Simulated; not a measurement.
```xyz
40
Lattice="4.3828 0.0000 0.0000 -2.1914 3.7956 0.0000 0.0000 0.0000 67.4295" Properties=species:S:1:pos:R:3 pbc="T T T"
Cd     0.0000     2.5304     0.0188
S      0.0000     2.5304     2.5997
Cd     2.1914     1.2652     3.3051
S      2.1914     1.2652     5.8852
Cd     0.0000     2.5304     6.5876
S      0.0000     2.5304     9.1693
Cd     2.1914     1.2652     9.8729
S      2.1914     1.2652    12.4551
Cd     0.0000     2.5304    13.1588
S      0.0000     2.5304    15.7412
Cd     2.1914     1.2652    16.4449
S      2.1914     1.2652    19.0273
Cd     0.0000     2.5304    19.7309
S      0.0000     2.5304    22.3134
Cd     2.1914     1.2652    23.0168
S      2.1914     1.2652    25.5992
Cd     0.0000     2.5304    26.3025
S      0.0000     2.5304    28.8849
Cd     2.1914     1.2652    29.5879
S      2.1914     1.2652    32.1702
Cd     0.0000     2.5304    32.8729
S      0.0000     2.5304    35.4549
Cd     2.1914     1.2652    36.1569
S      2.1914     1.2652    38.7386
Cd     0.0000     2.5304    39.4394
S      0.0000     2.5304    42.0203
Cd     2.1914     1.2652    42.7210
S      2.1914     1.2652    45.3015
Cd     0.0000     2.5304    46.0046
Se     0.0000     2.5304    48.7030
Cd     2.1914     1.2652    49.5789
Se     2.1914     1.2652    52.2753
Cd     0.0000     2.5304    53.1531
Se     0.0000     2.5304    55.8461
Cd     2.1914     1.2652    56.7248
Se     2.1914     1.2652    59.4186
Cd     0.0000     2.5304    60.2977
Se     0.0000     2.5304    62.9914
Cd     2.1914     1.2652    63.8723
Se     2.1914     1.2652    66.5662
```

Values marked by level come from PBE (plane waves to 420 eV, PAW); HSE06 (plane waves to 420 eV, PAW). Geometries and values that name no level are of the first. Spin–orbit coupling is left out; PBE gaps are too small against experiment. Its k-point mesh 6×6×1, Fermi–Dirac width 0.01 eV. HSE06 ran on meshes of its own (6×6×3); its edges and gaps are taken over the mesh and over extra points off it, mostly where PBE has its edges.

### Question
This cell holds two materials in layers. Name them, and give its gap and band alignment.

### Answer
A (0001) superlattice of 14 layers of CdS and 6 of CdSe (both in the wurtzite type), in-plane lattice that of CdSe; the cell holds Cd20S14Se6. Offsets are the edge of CdSe less that of CdS.
The strain of bulk CdS held on this lattice, in plane and along the normal comes out as +4.44 %, then -3.81 %. The PBE gap of the superlattice over the mesh and listed points off it is 0.55 eV, the slope of the mean potential energy in CdS comes out as +0.7 MV/cm × e and the slope of the mean potential energy in CdSe is -1.4 MV/cm × e. The valence offset, CdSe less CdS (PBE) comes out as +0.36 eV and the conduction offset, CdSe less CdS (PBE) is -0.03 eV. The valence offset, CdSe less CdS (HSE06 edges on the PBE line-up) is +0.42 eV. The conduction offset, CdSe less CdS (HSE06 edges on the PBE line-up) is -0.03 eV.
